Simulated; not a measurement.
Unnamed-code run on SrYMg6 (Amm2, 8 atoms in the cell): self-consistent single point.

Method of the run: LDA (PW92) with spin-orbit coupling, PAW files made with PBE (plane waves; the unnamed code).

```xyz
8
Lattice="5.2601 0.0000 0.0000 0.0000 3.5464 5.8439 0.0000 -3.5464 5.8439" Properties=species:S:1:pos:R:3 pbc="T T T"
Sr     0.0000     0.0000     6.9907
Y      2.6301     0.0000    10.5650
Mg     2.6301    -1.9715     7.7626
Mg     2.6301     1.9715     7.7626
Mg     2.6301     0.0000     4.7432
Mg     0.0000    -1.6393     3.9782
Mg     0.0000     1.6393     3.9782
Mg     0.0000     0.0000     0.9710
```

Reference input (self-consistent single point, DFT, LDA (PW92), plane waves, PAW files made with PBE): basis.ecutwfc = 30.9 Ry; kpoints.mp_grid.grid = 4 3 3; hamiltonian.xc = lda; hamiltonian.pseudopotentials = {kind: paw} (the program's default PAW files); scf.occupations.method = fermi_dirac; scf.occupations.width = 0.0073 Ry. This run's input differs from it in these lines:

Unnamed-code input:
```diff
@@ -21,3 +21,6 @@
   xc: lda
-  pseudopotentials: { paw: { folder: ./paw }, kind: paw }
+  pseudopotentials: { paw: { folder: ./paw }, kind: paw_fr }
+magnetization:
+  noncollinear: true
+  spin_orbit: true
 scf:
```

Output (repeated stretches shortened):

```
SCF iter   1: F=—  HF=-18602.162697 eV  |F-HF|=—  |Δ(HF+E_count)|=         —  Δρ=1.88e-2  dr2=2.45e0  dr2_m=0.00e0 (ungated)  ethr=3.10e-3  |M|=0.00e0 ∫|m|=0.00e0 μB  |m|>n=0.0e0 m-floor=0.0e0 τ_xc=0.0e0  β_m=0.30  ⟨swp⟩=12.6  Hψ=6276  notcnv=0
all-band conjugate gradients solve this SCF's bands
preconditioner: auto → Kerker (q_TF=auto, 2.313 Å⁻¹)
spin=Noncollinear: Kerker preconditioning applied to the charge; magnetization (m_x, m_y, m_z) channels mix plain (no charge-response kernel on spin).
   [... lines left out ...]
SCF iter   7: F=—  HF=-18601.375067 eV  |F-HF|=—  |Δ(HF+E_count)|=   4.25e-7  Δρ=9.85e-6  dr2=4.54e-7  dr2_m=0.00e0 (ungated)  ethr=9.41e-9  |M|=0.00e0 ∫|m|=0.00e0 μB  |m|>n=0.0e0 m-floor=0.0e0 τ_xc=0.0e0  β_m=0.98  ⟨swp⟩=2.2  Hψ=1749  notcnv=0
SCF iter   8: F=-18601.375067 eV  HF=-18601.375067 eV  |F-HF|=1.91e-8  |Δ(HF+E_count)|=   2.26e-8  Δρ=2.77e-6  dr2=2.96e-8  dr2_m=0.00e0 (ungated)  ethr=1.23e-10  |M|=0.00e0 ∫|m|=0.00e0 μB  |m|>n=0.0e0 m-floor=0.0e0 τ_xc=0.0e0  ⟨swp⟩=9.2  Hψ=5230  notcnv=0
SCF 1 converged in 8 iterations: F = -18601.375067 eV  dr2 = 2.96e-8
Magnetization: |M| = 0.0000 μB,  M = (+0.0000, +0.0000, +0.0000) μB
Absolute magnetization: 0.0000 μB (∫|m|)
  site 0: m = (+0.0000, +0.0000, +0.0000) μB, |m| = 0.0000 μB  (R = 1.39 Å)
  site 1: m = (+0.0000, +0.0000, +0.0000) μB, |m| = 0.0000 μB  (R = 1.37 Å)
  site 2: m = (+0.0000, +0.0000, +0.0000) μB, |m| = 0.0000 μB  (R = 1.30 Å)
  site 3: m = (+0.0000, +0.0000, +0.0000) μB, |m| = 0.0000 μB  (R = 1.30 Å)
  site 4: m = (+0.0000, +0.0000, +0.0000) μB, |m| = 0.0000 μB  (R = 1.32 Å)
  site 5: m = (+0.0000, +0.0000, +0.0000) μB, |m| = 0.0000 μB  (R = 1.32 Å)
  site 6: m = (+0.0000, +0.0000, +0.0000) μB, |m| = 0.0000 μB  (R = 1.32 Å)
  site 7: m = (+0.0000, +0.0000, +0.0000) μB, |m| = 0.0000 μB  (R = 1.32 Å)
Free energy (F): -18601.375067 eV
   [... lines left out ...]
Fermi energy:    5.884798 eV
   [... lines left out ...]
  atom   8  Mg     0.00000000     0.00000000    -0.09866257
--- Stress (GPa, compression-positive) ---
       -2.398269       0.000000       0.000000
        0.000000      -2.230500       0.000000
        0.000000       0.000000      -2.374433
  P = ⅓ Tr σ = -2.3344 GPa (-23.344 kbar)
  The stress holds the Pulay correction. Without it, at fixed plane waves, as pw.x and ABINIT print it: P = -2.3417 GPa
```

The run converged in 8 iterations. Against the reference run the pressure stays at -2.33 GPa and the largest force stays at 0.099 eV/Å.

The starting cell comes from a database of computed structures (which also holds hypothetical and non-ambient phases and stackings), without a prior relaxation at this level. The unnamed code's pressure includes its estimate of the finite-basis (Pulay) stress.

Cost on one core of a shared machine: roughly 80 s.
